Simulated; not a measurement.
The parent structure is KTaO3 in the cubic perovskite structure (space group Pm-3m, No. 221; a = 3.9853 Å). Axes: x, y, z lie along the cube axes.

Computed with PBEsol (PAW, no spin-orbit coupling).

Strains are applied to the cell and any free atomic positions relax; under biaxial strain the out-of-plane vector relaxes too.

One change was made to it. Results:

```csv
quantity,base,after
"pressure (mean of the normal stresses, compression positive)",0.0 kbar,-37.6 kbar
band gap,2.14 eV,2.06 eV
volume per atom,12.66 Å³,12.91 Å³
energy relative to the base (free energy F),0 meV/atom,+5.5 meV/atom
```

Question: What was done to the base?
A) biaxial strain +1.20 %, plane normal [001], relaxed out of plane
B) biaxial strain +1.80 %, plane normal [001], relaxed out of plane
C) biaxial strain +2.40 %, plane normal [001], relaxed out of plane

Answer: A, biaxial strain +1.20 %, plane normal [001], relaxed out of plane. For comparison, the energy relative to the base in the other runs: biaxial strain +1.80 %, plane normal [001], relaxed out of plane gives +12 meV/atom; biaxial strain +2.40 %, plane normal [001], relaxed out of plane gives +21 meV/atom.

With Ta present, leaving out spin-orbit coupling can change the band edges. Stability against distortions was not tested.
